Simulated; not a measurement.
**A computed series for Li2S: response to strain**

The reference is Li$_{2}$S in the anti-fluorite structure (space group Fm-3m, No. 225; a = 5.655 Å). Axes: x, y, z lie along the cube axes.

Strains are applied to the cell and any free atomic positions relax.

Method: plane-wave PAW DFT at the PBEsol level (unnamed code 420 eV), no spin-orbit coupling.

Notes on the quantities. energy relative to the base: free energy F.

| uniaxial strain ε_zz (%) | energy relative to the base (meV/atom) |
|---|---|
| 0 | 0.0 |
| 0.5 | 0.1 |
| 1 | 0.4 |
| 1.5 | ? |
| 2 | 1.6 |
| 2.5 | 2.5 |
| 3 | 3.5 |

Problem. Fit ΔE = Aε² + Bε³ (ε in %) to the rows shown and predict the withheld row.

Solution. Least squares on the printed values gives A = 0.427 and B = -0.012 meV/atom (largest residual 0.0 meV/atom); this predicts 0.9 meV/atom, and the run gives 0.9 meV/atom, in agreement.

Whether these cells are dynamically stable was not tested.
